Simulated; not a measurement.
Consider HgTe in the zinc blende structure (space group F-43m, No. 216; a = 6.651 Å). Axes: x, y, z lie along the cube axes.

Method: plane-wave PAW DFT at the PBE level (unnamed code 420 eV), scalar-relativistic without spin-orbit coupling.

Before the change:

The band gap is zero and the shortest interatomic distance is 2.880 Å.

It is then changed as follows: a free-standing slab of 5 layers (10 atoms, 2 a layer) is cut normal to [110], with 15 Å of vacuum and the in-plane cell held at bulk.

### Question
What does the calculation give for the band gap, shortest interatomic distance and change of the spacing d12 from its bulk value of 2.351 Å after the change?

### Answer
The band gap changes from zero to 0.36 eV; the shortest interatomic distance shrinks by 0.074 Å (2.880 Å → 2.806 Å); the change of the spacing d12 from its bulk value of 2.351 Å comes out as -10.0 %.

With Hg and Te present, leaving out spin-orbit coupling can change the band edges. Stability against distortions was not tested. All final runs are without spin polarisation. The zero or small gap of HgTe can change with the level of theory.
